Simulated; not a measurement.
Start of a relaxation of (GaAs)12/(ZnSe)8 zinc blende (110) superlattice on GaAs (the substrate's cell is 0.1 % off cubic on its mesh, so the two in-plane strains differ):

```yaml
crystal:
  lattice:
    - [4.06417, 0.00000, 0.00000]
    - [0.00000, 5.74176, 0.00000]
    - [0.00000, 0.00000, 40.59362]
  atoms:
    - { symbol: Ga, position: [0.00000, 0.00000, 0.00000] }
    - { symbol: As, position: [0.50000, 0.25000, 0.00000] }
    - { symbol: Ga, position: [0.50000, 0.50000, 0.05006] }
    - { symbol: As, position: [0.00000, 0.75000, 0.05006] }
    - { symbol: Ga, position: [0.00000, 0.00000, 0.10012] }
    - { symbol: As, position: [0.50000, 0.25000, 0.10012] }
    - { symbol: Ga, position: [0.50000, 0.50000, 0.15018] }
    - { symbol: As, position: [0.00000, 0.75000, 0.15018] }
    - { symbol: Ga, position: [0.00000, 0.00000, 0.20024] }
    - { symbol: As, position: [0.50000, 0.25000, 0.20024] }
    - { symbol: Ga, position: [0.50000, 0.50000, 0.25030] }
    - { symbol: As, position: [0.00000, 0.75000, 0.25030] }
    - { symbol: Ga, position: [0.00000, 0.00000, 0.30036] }
    - { symbol: As, position: [0.50000, 0.25000, 0.30036] }
    - { symbol: Ga, position: [0.50000, 0.50000, 0.35041] }
    - { symbol: As, position: [0.00000, 0.75000, 0.35041] }
    - { symbol: Ga, position: [0.00000, 0.00000, 0.40047] }
    - { symbol: As, position: [0.50000, 0.25000, 0.40047] }
    - { symbol: Ga, position: [0.50000, 0.50000, 0.45053] }
    - { symbol: As, position: [0.00000, 0.75000, 0.45053] }
    - { symbol: Ga, position: [0.00000, 0.00000, 0.50059] }
    - { symbol: As, position: [0.50000, 0.25000, 0.50059] }
    - { symbol: Ga, position: [0.50000, 0.50000, 0.55065] }
    - { symbol: As, position: [0.00000, 0.75000, 0.55065] }
    - { symbol: Zn, position: [0.00000, 0.00000, 0.60064] }
    - { symbol: Se, position: [0.50000, 0.25000, 0.60064] }
    - { symbol: Zn, position: [0.50000, 0.50000, 0.65055] }
    - { symbol: Se, position: [0.00000, 0.75000, 0.65055] }
    - { symbol: Zn, position: [0.00000, 0.00000, 0.70046] }
    - { symbol: Se, position: [0.50000, 0.25000, 0.70046] }
    - { symbol: Zn, position: [0.50000, 0.50000, 0.75037] }
    - { symbol: Se, position: [0.00000, 0.75000, 0.75037] }
    - { symbol: Zn, position: [0.00000, 0.00000, 0.80028] }
    - { symbol: Se, position: [0.50000, 0.25000, 0.80028] }
    - { symbol: Zn, position: [0.50000, 0.50000, 0.85019] }
    - { symbol: Se, position: [0.00000, 0.75000, 0.85019] }
    - { symbol: Zn, position: [0.00000, 0.00000, 0.90010] }
    - { symbol: Se, position: [0.50000, 0.25000, 0.90010] }
    - { symbol: Zn, position: [0.50000, 0.50000, 0.95001] }
    - { symbol: Se, position: [0.00000, 0.75000, 0.95001] }
```

These are PBE (plane waves to 420 eV, PAW) values and carry that method's errors. Spin–orbit coupling is left out. Its k-point mesh 8×6×1, Fermi–Dirac width 0.01 eV.

Held fixed: cell quantities a, b, angles; free forces relaxed under 0.02 eV/Å.

Q: What does it relax into, and how much energy is released?

A: The energy falls by 0.080 eV, and the end has space group Pmn2_1, which the start had and the run cannot lower.

```yaml
crystal:
  lattice:
    - [4.06417, 0.00000, 0.00000]
    - [0.00000, 5.74176, 0.00000]
    - [0.00000, 0.00000, 40.59514]
  atoms:
    - { symbol: Ga, position: [0.00000, 0.00284, 0.00170] }
    - { symbol: As, position: [0.50000, 0.24748, 0.99949] }
    - { symbol: Ga, position: [0.50000, 0.48808, 0.05006] }
    - { symbol: As, position: [0.00000, 0.73847, 0.05008] }
    - { symbol: Ga, position: [0.00000, 0.99032, 0.10008] }
    - { symbol: As, position: [0.50000, 0.24033, 0.10029] }
    - { symbol: Ga, position: [0.50000, 0.49025, 0.15029] }
    - { symbol: As, position: [0.00000, 0.74017, 0.15015] }
    - { symbol: Ga, position: [0.00000, 0.99037, 0.20020] }
    - { symbol: As, position: [0.50000, 0.24027, 0.20032] }
    - { symbol: Ga, position: [0.50000, 0.49035, 0.25035] }
    - { symbol: As, position: [0.00000, 0.74027, 0.25026] }
    - { symbol: Ga, position: [0.00000, 0.99035, 0.30030] }
    - { symbol: As, position: [0.50000, 0.24027, 0.30039] }
    - { symbol: Ga, position: [0.50000, 0.49037, 0.35045] }
    - { symbol: As, position: [0.00000, 0.74027, 0.35033] }
    - { symbol: Ga, position: [0.00000, 0.99025, 0.40036] }
    - { symbol: As, position: [0.50000, 0.24017, 0.40050] }
    - { symbol: Ga, position: [0.50000, 0.49032, 0.45057] }
    - { symbol: As, position: [0.00000, 0.74033, 0.45036] }
    - { symbol: Ga, position: [0.00000, 0.98808, 0.50059] }
    - { symbol: As, position: [0.50000, 0.23847, 0.50057] }
    - { symbol: Ga, position: [0.50000, 0.50284, 0.54895] }
    - { symbol: As, position: [0.00000, 0.74748, 0.55116] }
    - { symbol: Zn, position: [0.00000, 0.00302, 0.59948] }
    - { symbol: Se, position: [0.50000, 0.25990, 0.60082] }
    - { symbol: Zn, position: [0.50000, 0.51632, 0.65062] }
    - { symbol: Se, position: [0.00000, 0.76481, 0.65083] }
    - { symbol: Zn, position: [0.00000, 0.01451, 0.70068] }
    - { symbol: Se, position: [0.50000, 0.26393, 0.70035] }
    - { symbol: Zn, position: [0.50000, 0.51441, 0.75026] }
    - { symbol: Se, position: [0.00000, 0.76388, 0.75051] }
    - { symbol: Zn, position: [0.00000, 0.01441, 0.80039] }
    - { symbol: Se, position: [0.50000, 0.26388, 0.80014] }
    - { symbol: Zn, position: [0.50000, 0.51451, 0.84997] }
    - { symbol: Se, position: [0.00000, 0.76393, 0.85030] }
    - { symbol: Zn, position: [0.00000, 0.01632, 0.90003] }
    - { symbol: Se, position: [0.50000, 0.26481, 0.89982] }
    - { symbol: Zn, position: [0.50000, 0.50302, 0.95117] }
    - { symbol: Se, position: [0.00000, 0.75990, 0.94983] }
```
